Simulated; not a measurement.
Computed with PBE (plane waves to 420 eV, PAW).

Plane-averaged electrostatic potential energy along the normal, in eV from the Fermi level, for Mg on the 1x1 (0001) surface of hexagonal WC (cut with top plane W), one in a 2x1 cell, started at the site 'hollow W-W-W':

(z (Å), V (eV)): (5.54, 4.89); (5.83, 4.89); (6.12, 4.89); (6.42, 4.88); (6.71, 4.86); (7.00, 4.81); (7.29, 4.72); (7.58, 4.54); (7.88, 4.17); (8.17, 3.43); (8.46, 1.97); (8.75, -0.92); (9.04, -6.98); (9.33, -14.79); (9.62, -20.08); (9.92, -20.31); (10.21, -15.69); (10.50, -9.53); (10.79, -8.29); (11.08, -10.01); (11.38, -8.56); (11.67, -6.93); (11.96, -11.60); (12.25, -18.24); (12.54, -21.45); (12.83, -19.38); (13.12, -13.17); (13.42, -7.43); (13.71, -7.99); (14.00, -9.74); (14.29, -7.97); (14.58, -7.43); (14.88, -13.18); (15.17, -19.37); (15.46, -21.41); (15.75, -18.17); (16.04, -11.51); (16.33, -6.87); (16.62, -8.50); (16.92, -9.86); (17.21, -8.05); (17.50, -9.22); (17.79, -15.47); (18.08, -20.27); (18.38, -20.23); (18.67, -15.08); (18.96, -7.29); (19.25, -1.30); (19.54, 1.01); (19.83, 1.17); (20.12, -0.54); (20.42, -3.79); (20.71, -5.49); (21.00, -3.80); (21.29, -0.79); (21.58, 1.03); (21.88, 2.09); (22.17, 2.76); (22.46, 3.16); (22.75, 3.40); (23.04, 3.54); (23.33, 3.61); (23.62, 3.65); (23.92, 3.68); (24.21, 3.69); (24.50, 3.70); (24.79, 3.70); (25.08, 3.70)

Set-up: 15 atoms, 8.4 Å thick at the start under the adsorbate (thin: gaps and levels are the slab's own); mesh 6x12x1; 0.1 eV smearing; dipole correction on; 6 atoms held, the rest relaxed; symmetry of the start imposed; no spin, no spin-orbit, no U, no dispersion correction. At the end it is bonded to 2 W. In PBE it is, or lies within 0.03 eV of, the lowest of the starts that converged.

Q: The surface cell has an area of 14.79 Å². What dipole along the normal does the step between the two vacuum levels imply?

A: the top vacuum level lies 1.19 eV below the bottom one; p = −ε₀ A ΔV (ε₀ = 0.005526 e/(V·Å)) gives 0.10 e·Å a cell.
